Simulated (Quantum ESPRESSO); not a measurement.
Worked example: relaxation of the atoms of InCl (Cmcm, lowered to Cm by the displacement of one atom; 4 atoms in the cell) in Quantum ESPRESSO.

Method of the run: LDA (PZ), GBRV 1.5 ultrasoft (LDA) pseudopotentials (plane waves; Quantum ESPRESSO).

The input file:

```fortran
&control
  calculation = 'relax'
  prefix = 'InCl'
  outdir = './tmp/'
  pseudo_dir = './'
  forc_conv_thr = 3.9e-05
/
&system
  ibrav = 0
  nat = 4
  ntyp = 2
  ecutwfc = 40
  ecutrho = 200
  occupations = 'fixed'
  nbnd = 26
/
&electrons
  conv_thr = 1.0d-10
  mixing_beta = 0.3
/
&ions
/
ATOMIC_SPECIES
In   114.8180  in_lda_v1.4.uspp.F.UPF
Cl    35.4500  cl_lda_v1.4.uspp.F.UPF
ATOMIC_POSITIONS crystal
In    0.3903000000    0.6097000000    0.7836630000
In    0.6097000000    0.3903000000    0.2500000000
Cl    0.8404300000    0.1595700000    0.2500000000
Cl    0.1595700000    0.8404300000    0.7500000000
K_POINTS automatic
3 3 3  0 0 0
CELL_PARAMETERS angstrom
   2.1742520000    -6.1381730000     0.0000000000
   2.1742520000     6.1381730000     0.0000000000
   0.0000000000     0.0000000000     4.4558680000
```

The program printed (abridged):

```
     Self-consistent Calculation

     iteration #  1     ecut=    40.00 Ry     beta= 0.30

     negative rho (up, down):  3.163E-02 0.000E+00

     total energy              =    -332.77190894 Ry
     estimated scf accuracy    <       3.04203133 Ry

     iteration #  2     ecut=    40.00 Ry     beta= 0.30

     negative rho (up, down):  3.024E-02 0.000E+00

     total energy              =    -332.96640499 Ry
     estimated scf accuracy    <       0.27665080 Ry

     iteration #  3     ecut=    40.00 Ry     beta= 0.30

     negative rho (up, down):  2.958E-02 0.000E+00

     total energy              =    -333.00967150 Ry
     estimated scf accuracy    <       0.01498597 Ry

   [... 7 blocks of this kind left out ...]

     iteration # 11     ecut=    40.00 Ry     beta= 0.30

     negative rho (up, down):  2.952E-02 0.000E+00

     total energy              =    -333.01143979 Ry
     estimated scf accuracy    <          9.6E-10 Ry

     iteration # 12     ecut=    40.00 Ry     beta= 0.30

     negative rho (up, down):  2.952E-02 0.000E+00
     End of self-consistent calculation

     highest occupied, lowest unoccupied level (ev):     4.3039    6.0504

!    total energy              =    -333.01143979 Ry
     estimated scf accuracy    <          3.1E-11 Ry

     convergence has been achieved in  12 iterations

     negative rho (up, down):  2.952E-02 0.000E+00

     Forces acting on atoms (cartesian axes, Ry/au):

   [... lines left out ...]
     Total force =     0.012388     Total SCF correction =     0.000019
     highest occupied, lowest unoccupied level (ev):     4.3167    6.2087
!    total energy              =    -333.01300530 Ry
     Total force =     0.000250     Total SCF correction =     0.000000
   [... lines left out ...]
     Message from routine bfgs:
     history already reset at previous step: exiting
     Energy error            =      2.8E-07 Ry
     Gradient error          =      1.8E-04 Ry/Bohr

     bfgs failed after  38 scf cycles and  31 bfgs steps, convergence not achieved
     (criteria: energy <  1.0E-04 Ry, force <  3.9E-05 Ry/Bohr)

     End of BFGS Geometry Optimization

     Final energy             =    -333.0130052979 Ry

     File ./tmp/InCl.bfgs deleted, as requested
Begin final coordinates

ATOMIC_POSITIONS (crystal)
In               0.3832891690        0.6167108310        0.7630844705
In               0.6167264659        0.3832735341        0.2642106652
Cl               0.8439527962        0.1560472038        0.2526029636
Cl               0.1560315689        0.8439684311        0.7537649007
End final coordinates

   JOB DONE.
```

The relaxation ended unconverged.  The full log also holds: “WARNING: bfgs curvature condition failed, Theta= 0.853”. The full log also holds: “WARNING: bfgs curvature condition failed, Theta= 0.811”.

The starting cell comes from a database of computed structures (which also holds hypothetical and non-ambient phases and stackings), without a prior relaxation at this level. Its lattice was rescaled by up to half a per cent. For this run, on top of that: one atom moved by 0.15 angstrom.

Cost on one core of a shared machine: roughly 20 min.
